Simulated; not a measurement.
Consider Co5Ge7 (space group I4mm, No. 107; a = 7.639 Å, c = 5.804 Å; non-magnetic; a known cobalt germanide). Axes: x, y, z lie along a, b, c of the conventional cell.

(Cell as relaxed with PBE.)

Levels (PAW): PBE (420 eV, no spin-orbit coupling); PBEsol (420 eV, scalar-relativistic without spin-orbit coupling).

Each level relaxes its own structure.

| base | PBE | PBEsol |
|---|---|---|
| volume per atom | 14.11 Å³ | 13.52 Å³ |
| lattice parameter a | 7.639 Å | 7.533 Å |
| band gap | zero | zero |

Perturbation: the cell is compressed by 1.57 % along z with no lateral relaxation; the atoms relax in the strained cell.

```json
[
 {"quantity": "shortest interatomic distance", "PBE": "2.272 Å", "PBEsol": "2.242 Å"},
 {"quantity": "energy relative to the base (free energy F)", "PBE": "+2.7 meV/atom", "PBEsol": "+3.0 meV/atom"},
 {"quantity": "pressure (mean of the normal stresses, compression positive)", "PBE": "2.2 GPa", "PBEsol": "2.6 GPa"}
]
```

PBE's shortest interatomic distance lies 0.0292 Å above PBEsol's (1.3 %); PBE's pressure lies 0.34 GPa below PBEsol's. Neither level is exact; PBEsol is the comparison here, not a measurement.

Without a gap, meshes like the base's 8×8×8 leave anisotropic stresses uncertain by several tenths of a GPa, and small strain energies with them. Stability against distortions was not tested. Seeded moments were not kept for the base. All final runs are without spin polarisation. An odd electron count without spin: Co5Ge7.
